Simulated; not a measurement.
## HfO2, alloy series

Base system: HfO$_{2}$ in the fluorite structure (space group Fm-3m, No. 225; a = 5.059 Å).

The other end (x = 1) is ZrO2 in the fluorite structure (space group Fm-3m, No. 225): 10.98 Å³/atom, gap 3.89 eV; this end may not be an ambient phase.

Zr replaces a fraction x of Hf; each row is one arrangement (x, atoms in the cell, starting space group or random), fully relaxed.

Computed with r2SCAN (PAW, scalar-relativistic without spin-orbit coupling), earlier PAW set.

| Zr fraction x | volume per atom (Å³/atom) |
|---|---|
| 0 | 10.789 |
| 0.25 (C2/m, 12 atoms) | ? |
| 0.333 (Immm, 9 atoms) | 10.853 |
| 0.333 (P-3m1, 9 atoms) | 10.853 |
| 0.5 (I4_1/amd, 12 atoms) | 10.886 |
| 0.75 (Pmmm, 12 atoms) | 10.934 |
| 0.75 (P4/mmm, 12 atoms) | 10.934 |
| 0.75 (I4/mmm, 12 atoms) | 10.935 |
| 1 | 10.983 |

Q: Fit V(x) = (1 − x) V(0) + x V(1) − b x(1 − x) with the ends held (b = 0 is Vegard's rule) to the rows shown and predict the withheld row.

A: Least squares on the printed values gives b = 0.00 Å³/atom, against 10.838 Å³/atom from the straight line alone (largest residual 0.001 Å³/atom); this predicts 10.837 Å³/atom, and the run gives 10.837 Å³/atom, in agreement.

Each cell is one ordered arrangement of few atoms, which overstates ordering effects compared with a random alloy. Spin-orbit coupling, missing from the scalar runs, can matter with Hf. Stability against distortions was not tested. This is not the structure that HfO2 has at room temperature and ambient pressure. This is not the structure that ZrO2 has at room temperature and ambient pressure.
